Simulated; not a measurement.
Data:

End structure of a Pd slab with (111) faces (9 atoms a cell, 9 planes), at the in-plane lattice given:

```xyz
9
Lattice="2.7506 0.0000 0.0000 1.3753 2.3821 0.0000 0.0000 0.0000 35.0000" Properties=species:S:1:pos:R:3 pbc="T T T"
Pd     1.3753     0.7940     7.7657
Pd     2.7506     1.5881    10.0708
Pd     0.0000     0.0000    12.3714
Pd     1.3753     0.7940    14.6765
Pd     2.7506     1.5881    16.9836
Pd     0.0000     0.0000    19.2907
Pd     1.3753     0.7940    21.5958
Pd     2.7506     1.5881    23.8963
Pd     0.0000     0.0000    26.2014
```

Set-up: 9 atoms; mesh 12x12x1; 0.1 eV smearing; dipole correction on; all atoms relaxed; symmetry of the start imposed; no spin, no spin-orbit, no U.

Task: Estimate the work function of the top face that PBE run with an electronic-structure code returns for this input.

Result: 5.25 eV
